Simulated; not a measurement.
# How far PBE and r2SCAN part for TaN, pressure −2 GPa

Start from TaN (space group P-6m2, No. 187; a = 2.950 Å, c = 2.898 Å).

(Cell as relaxed with PBE.)

Levels (PAW, earlier PAW set): PBE (420 eV, no spin-orbit coupling); r2SCAN (500 eV, no spin-orbit coupling).

Each level relaxes its own structure.

| base | PBE | r2SCAN |
|---|---|---|
| volume per atom | 10.92 Å³ | 10.77 Å³ |
| lattice parameter a | 5.575 bohr | 5.549 bohr |
| band gap | zero | zero |

One thing is altered: hydrostatic tension (pressure −2 GPa).

| quantity | PBE | r2SCAN |
|---|---|---|
| shortest interatomic distance | 4.234 bohr | [?] |
| band gap | zero | [?] |

### Question
Given the PBE results, estimate those of r2SCAN.

### Answer

- shortest interatomic distance, r2SCAN: 4.214 bohr
- band gap, r2SCAN: zero

PBE's shortest interatomic distance lies 0.020 bohr above r2SCAN's (0.5 %); the two agree on the band gap. Neither level is exact; r2SCAN is the comparison here, not a measurement.

A case with no gap was solved on a k-mesh chosen for an insulator, which is coarse for it. With Ta present, leaving out spin-orbit coupling can change the band edges. Load acts through the strain it causes; cell and atoms are relaxed under it. No phonon test of stability was made. The final runs are not spin-polarised. This is not the structure that TaN has at room temperature and ambient pressure. The zero or small gap of TaN can change with the level of theory.
